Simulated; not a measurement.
Take TaC in the rock salt structure (space group Fm-3m, No. 225) as the base.

```xyz
2
Lattice="0.0000 2.2312 2.2312 2.2312 0.0000 2.2312 2.2312 2.2312 0.0000" Properties=species:S:1:pos:R:3 pbc="T T T"
C      0.0000     0.0000     0.0000
Ta     2.2312     2.2312     2.2312
```

Cartesian axes are those of the cell as printed.

Calculations: r2SCAN, PAW, 500 eV (spin-orbit coupling left out).

Modification: an isotropic linear strain of −1.01 %, atoms relaxed at fixed cell.

### Question
Predict the stress tensor and what it implies for the stiffness.

### Answer
Stress of the strained cell less that of the base (GPa, compression positive):
```
   11.0     0.0     0.0
    0.0    11.0     0.0
    0.0     0.0    11.0
```

Then B = −ΔP/(ΔV/V₀) with ΔV/V₀ = -0.0300 gives secant stiffness values (nonlinear terms included at this strain): B ≈ 367 GPa.

As a check, the harmonic strain energy −½ V₀ Δσ:ε is 12 meV/atom; the computed energy rise is 11 meV/atom.

No phonon test of stability was made. The final runs are not spin-polarised. An odd electron count without spin: TaC.
